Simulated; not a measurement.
System: fluorite HgF₂. Method: rVV10 (plane waves, PAW).

Run with plane-wave cutoff 520 eV, 10×10×10 k mesh, Fermi–Dirac smearing 0.01 eV, scalar-relativistic PAW data made under PBE.

Cell (relaxed at this level):

```cif
data_F2Hg
_chemical_formula_sum 'Hg1 F2'
_space_group_name_H-M_alt 'P 1'
_space_group_IT_number 1
_cell_length_a 3.97698
_cell_length_b 3.97698
_cell_length_c 3.97698
_cell_angle_alpha 60.000
_cell_angle_beta 60.000
_cell_angle_gamma 60.000
loop_
_space_group_symop_operation_xyz
  'x, y, z'
loop_
_atom_site_label
_atom_site_type_symbol
_atom_site_fract_x
_atom_site_fract_y
_atom_site_fract_z
_atom_site_occupancy
Hg1 Hg 0.00000 0.00000 0.00000 1
F1 F 0.25000 0.25000 0.25000 1
F2 F 0.75000 0.75000 0.75000 1
```

Q: Give the computed bulk modulus, band gap and pressure derivative B′ of the bulk modulus.

A: 
- bulk modulus = 95.7 GPa
- band gap = 0.75 eV
- pressure derivative B′ of the bulk modulus = 5.0

Spin–orbit coupling is not included.

Static lattice: no zero-point or thermal effects.

Computing time: around 50 core-seconds (rough).

The program is a quantum-chemistry and plane-wave code.
